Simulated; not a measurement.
Start from WS2 in the 2H-MoS2 type structure (space group P6_3/mmc, No. 194; a = 3.154 Å, c = 12.141 Å; layered, stacked along the Cartesian z axis). Axes: x lies along a and z along c of the hexagonal cell.

Computed with an electronic-structure code, PBE-D3(BJ), PAW, cutoff 420 eV, no spin-orbit coupling, earlier PAW set.

Before the change:

```
Property                                    Value
---------------------  --------------------------
Hole mass              0.56, 0.56, 0.89 mₑ (at Γ)
Valence-band top at Γ       0.00, -1.30, -1.42 eV
```

Now apply this change: a pure shear with ε_xz = ε_zx = 0.0196, atoms relaxed at fixed cell.

Question: What happens to the hole mass, energy relative to the base and valence-band top at Γ?

Answer: The hole mass (principal values) becomes 0.54, 0.56, 0.88 mₑ (at Γ) (base: 0.56, 0.56, 0.89 mₑ (at Γ)); the energy increases by 1.7 meV/atom; the valence-band top at Γ (three highest levels, from the VBM) goes from 0.00, -1.30, -1.42 eV to 0.00, -1.31, -1.42 eV.

With W present, leaving out spin-orbit coupling can change the band edges. The levels and masses belong to the bands next to the band gap. The base cell is relaxed; only the changed cell carries an imposed strain. Masses are band curvatures over ±0.01 Å⁻¹ around the edge. Stability against distortions was not tested.
